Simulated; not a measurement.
Step 2 of the relaxation of C interstitial started as a split pair with C in 6H silicon carbide, charge 0: positions (Å) and forces (eV/Å). Level of theory: PBE, PAW (plane waves to 420 eV). 2×2×1 shifted k-points, no spin polarisation. The relaxation began from the geometry relaxed at this charge on fewer k-points. Other starts of this defect can end lower.

```
145
Lattice="9.2849 0.0000 0.0000 0.0000 10.7213 0.0000 0.0000 0.0000 15.1865" Properties=species:S:1:pos:R:3:forces:R:3 pbc="T T T"
Si    -0.0230    -0.0003     7.6137   -0.0453   -0.0376    0.0342
Si     0.0095    -0.0421    15.1049    0.0066    0.0332    0.0177
Si    -0.0020     1.7983     2.0534    0.0253    0.0018    0.0303
Si     0.0009     1.7893    12.6387   -0.0035    0.0417    0.0339
Si     0.0340     3.6548     5.1681    0.0149   -0.1267    0.0415
Si    -0.0039     3.5766    10.1299   -0.0016    0.0412    0.0225
Si     1.6357     0.8828     5.1779    0.0374   -0.1036   -0.0024
Si     1.5433     0.8901    10.1317   -0.0064    0.0344    0.0261
Si     1.5521     2.6837     7.6240   -0.0058   -0.0257    0.0214
Si     1.5903     2.7082    15.1244   -0.0002    0.0345    0.0343
Si     1.5479     4.4755     2.5231    0.0095   -0.0512    0.0069
Si     1.5503     4.4784    12.6412   -0.0014    0.0444    0.0233
C      0.0243    -0.0679     1.7894    0.0036    0.0123   -0.0285
C     -0.0072     0.0002     9.5150    0.0045   -0.0368   -0.0213
C      0.0045     1.7953    14.5465   -0.0037   -0.0419   -0.0356
C     -0.0029     3.5998     7.0354   -0.0043    0.0340    0.0042
C      0.0010     3.5819    12.0240    0.0008   -0.0369   -0.0208
C      1.5664     0.8759     7.0439    0.0264    0.0486   -0.0333
C      1.5498     0.8958    12.0259    0.0059   -0.0352   -0.0264
C      1.5973     2.7103     1.8270    0.0019    0.0706   -0.0364
C      1.5477     2.6836     9.5186    0.0008   -0.0357   -0.0208
C      1.5556     4.4694     4.4281    0.0366    0.0426   -0.0177
C      1.5548     4.4908    14.5313   -0.0008   -0.0308   -0.0213
Si    -0.0029     5.3842     7.6287   -0.0057   -0.0337    0.0261
Si     0.0042     5.3700    15.1759    0.0040    0.0296    0.0204
Si     0.0052     7.1620     2.5353   -0.0076   -0.0365    0.0146
Si     0.0015     7.1533    12.6547    0.0000    0.0433    0.0197
Si    -0.0039     8.9396     5.0788    0.0264   -0.0505    0.0165
Si    -0.0038     8.9337    10.1272    0.0006    0.0412    0.0265
Si     1.5534     6.2665     5.0634   -0.0067   -0.0469    0.0221
Si     1.5488     6.2610    10.1329    0.0000    0.0409    0.0227
Si     1.5460     8.0455     7.5995   -0.0062   -0.0327    0.0200
Si     1.5560     8.0433    15.1880    0.0004    0.0312    0.0156
Si     1.5634     9.8408     2.5255   -0.0149   -0.0319    0.0146
Si     1.5581     9.8226    12.6360   -0.0009    0.0381    0.0249
C      0.0077     5.3715     1.8972    0.0010    0.0324   -0.0203
C     -0.0021     5.3755     9.5214    0.0006   -0.0349   -0.0203
C      0.0078     7.1507     4.4348   -0.0066    0.0358   -0.0117
C      0.0045     7.1584    14.5545   -0.0014   -0.0350   -0.0181
C     -0.0021     8.9350     6.9725    0.0037    0.0271   -0.0137
C      0.0011     8.9372    12.0228   -0.0002   -0.0391   -0.0271
C      1.5457     6.2553     6.9655    0.0070    0.0365   -0.0203
C      1.5512     6.2655    12.0263    0.0027   -0.0410   -0.0236
C      1.5581     8.0486     1.9105    0.0084    0.0278   -0.0170
C      1.5464     8.0448     9.5024    0.0004   -0.0349   -0.0217
C      1.5429     9.8557     4.4401   -0.0242    0.0302   -0.0206
C      1.5710     9.8208    14.5217    0.0102   -0.0319   -0.0241
Si     3.1045    -0.0141     7.6379   -0.0111   -0.0339    0.0286
Si     3.1036     0.0034    15.1787   -0.0084    0.0215    0.0213
Si     3.1014     1.7892     2.5249   -0.0205   -0.0646    0.0541
Si     3.1013     1.7867    12.6444   -0.0011    0.0361    0.0175
Si     3.1017     3.5731     5.0672   -0.0039    0.0494    0.0231
Si     3.0958     3.5743    10.1327    0.0024    0.0379    0.0246
Si     4.6388     0.8999     5.0782    0.0225   -0.0937    0.0524
Si     4.6355     0.8879    10.1408    0.0126    0.0377    0.0243
Si     4.6401     2.6766     7.6024   -0.0007   -0.0251    0.0217
Si     4.6490     2.6825    15.1921    0.0104    0.0301    0.0243
Si     4.6508     4.4668     2.5376   -0.0084   -0.0279    0.0118
Si     4.6447     4.4678    12.6590    0.0007    0.0417    0.0230
C      3.1072     0.0051     1.9000    0.0076    0.0447   -0.0243
C      3.0956    -0.0081     9.5270   -0.0040   -0.0384   -0.0306
C      3.0956     1.7899     4.4326   -0.0431    0.0030   -0.0874
C      3.1122     1.7872    14.5331   -0.0017   -0.0371   -0.0164
C      3.0917     3.5706     6.9662    0.0045    0.0305   -0.0092
C      3.0980     3.5790    12.0278   -0.0003   -0.0401   -0.0249
C      4.6281     0.8853     6.9805   -0.0150    0.0542   -0.0542
C      4.6405     0.8937    12.0261   -0.0010   -0.0338   -0.0307
C      4.6534     2.6759     1.9142    0.0420    0.0374   -0.0306
C      4.6388     2.6782     9.5062   -0.0046   -0.0399   -0.0223
C      4.6470     4.4702     4.4368   -0.0255    0.0312   -0.0148
C      4.6477     4.4711    14.5588   -0.0026   -0.0386   -0.0228
Si     3.0927     5.3602     7.5986   -0.0010   -0.0262    0.0144
Si     3.1038     5.3680    15.1901   -0.0025    0.0272    0.0196
Si     3.1034     7.1546     2.5376   -0.0006   -0.0281    0.0286
Si     3.1000     7.1479    12.6607   -0.0015    0.0416    0.0187
Si     3.0968     8.9446     5.0664    0.0001   -0.0735    0.0150
Si     3.0971     8.9262    10.1335    0.0015    0.0332    0.0260
Si     4.6423     6.2539     5.0657   -0.0045   -0.0310    0.0144
Si     4.6404     6.2501    10.1313    0.0023    0.0395    0.0250
Si     4.6359     8.0317     7.5994    0.0065   -0.0269    0.0197
Si     4.6488     8.0477    15.1946   -0.0011    0.0299    0.0187
Si     4.6565     9.8388     2.5404    0.0011   -0.0380    0.0089
Si     4.6454     9.8275    12.6563    0.0023    0.0367    0.0249
C      3.1022     5.3658     1.9098    0.0011    0.0196   -0.0152
C      3.0918     5.3613     9.5037   -0.0003   -0.0389   -0.0189
C      3.0976     7.1545     4.4369    0.0125    0.0720   -0.0196
C      3.1036     7.1534    14.5591    0.0006   -0.0327   -0.0161
C      3.0928     8.9326     6.9671    0.0021    0.0322   -0.0141
C      3.1030     8.9310    12.0255    0.0005   -0.0406   -0.0276
C      4.6390     6.2472     6.9637   -0.0001    0.0316   -0.0153
C      4.6441     6.2548    12.0314   -0.0017   -0.0424   -0.0252
C      4.6502     8.0497     1.9125   -0.0059    0.0377   -0.0183
C      4.6368     8.0330     9.5018   -0.0019   -0.0361   -0.0214
C      4.6465     9.8306     4.4400    0.0192    0.0577   -0.0107
C      4.6509     9.8337    14.5567   -0.0007   -0.0340   -0.0220
Si     6.1567    -0.0165     7.6397    0.0568   -0.0455    0.0224
Si     6.1988     0.0062    15.1871    0.0067    0.0317    0.0202
Si     6.2224     1.7912     2.5544   -0.0121   -0.0182   -0.0444
Si     6.1834     1.7850    12.6400    0.0031    0.0373    0.0157
Si     6.1883     3.5752     5.0802    0.0293   -0.0740    0.0139
Si     6.1858     3.5736    10.1293    0.0050    0.0396    0.0197
Si     7.6821     0.8623     5.1132    0.0241   -0.0459    0.0407
Si     7.7267     0.8882    10.1297    0.0095    0.0417    0.0251
Si     7.7220     2.6648     7.6146    0.0088   -0.0140    0.0073
Si     7.7015     2.7161    15.0993    0.0047    0.0214    0.0053
Si     7.7493     4.4794     2.5196    0.0024   -0.0328    0.0313
Si     7.7367     4.4827    12.6340    0.0024    0.0385    0.0079
C      6.2069     0.0108     1.9110   -0.0060    0.0277   -0.0250
C      6.1681    -0.0117     9.5328   -0.0177   -0.0376   -0.0305
C      6.1618     1.8012     4.4645    0.0134    0.0889    0.0158
C      6.1794     1.7852    14.5260   -0.0106   -0.0322   -0.0127
C      6.1881     3.5738     6.9746   -0.0002    0.0372   -0.0283
C      6.1887     3.5787    12.0243   -0.0017   -0.0400   -0.0219
C      7.6763     0.8613     7.0343   -0.0076   -0.0060    0.0277
C      7.7357     0.8953    12.0262   -0.0019   -0.0366   -0.0252
C      7.6816     2.7440     1.7767   -0.0203    0.0334    0.0160
C      7.7319     2.6807     9.5151   -0.0020   -0.0370   -0.0134
C      7.7596     4.4461     4.4356   -0.0138    0.0518   -0.0114
C      7.7389     4.4992    14.5172   -0.0037   -0.0283   -0.0037
Si     6.1887     5.3612     7.6005    0.0020   -0.0318    0.0228
Si     6.1925     5.3692    15.1892    0.0031    0.0313    0.0206
Si     6.1966     7.1570     2.5396    0.0065   -0.0359    0.0162
Si     6.1896     7.1483    12.6615    0.0024    0.0412    0.0202
Si     6.1885     8.9209     5.0781   -0.0173   -0.0404    0.0268
Si     6.1789     8.9261    10.1347    0.0009    0.0393    0.0235
Si     7.7437     6.2558     5.0643   -0.0020   -0.0504    0.0013
Si     7.7326     6.2636    10.1304   -0.0028    0.0378    0.0197
Si     7.7295     8.0462     7.5976    0.0024   -0.0297    0.0185
Si     7.7394     8.0444    15.1947    0.0033    0.0328    0.0141
Si     7.7533     9.8555     2.5513    0.0129   -0.0072    0.0409
Si     7.7311     9.8234    12.6398    0.0013    0.0410    0.0210
C      6.1964     5.3689     1.9112   -0.0044    0.0389   -0.0242
C      6.1890     5.3632     9.5043   -0.0001   -0.0312   -0.0203
C      6.1891     7.1374     4.4375    0.0049    0.0215   -0.0143
C      6.1920     7.1544    14.5598   -0.0019   -0.0347   -0.0187
C      6.1752     8.9257     6.9750   -0.0074    0.0439   -0.0109
C      6.1859     8.9298    12.0273   -0.0021   -0.0387   -0.0258
C      7.7363     6.2552     6.9655   -0.0015    0.0334   -0.0167
C      7.7368     6.2679    12.0223   -0.0004   -0.0370   -0.0199
C      7.7414     8.0545     1.9139    0.0012    0.0149   -0.0184
C      7.7313     8.0465     9.5007   -0.0020   -0.0340   -0.0223
C      7.7332     9.7957     4.4621   -0.0123    0.0496   -0.0289
C      7.7286     9.8226    14.5283   -0.0146   -0.0351   -0.0182
C     -0.4874     1.5237     3.6942    0.0556   -0.1419   -0.1144
C      0.0394     1.7890     4.9338   -0.1677    0.2864    0.0492
```

The cell's energy here lies 0.011 eV above the relaxed end, reached after 5 steps.
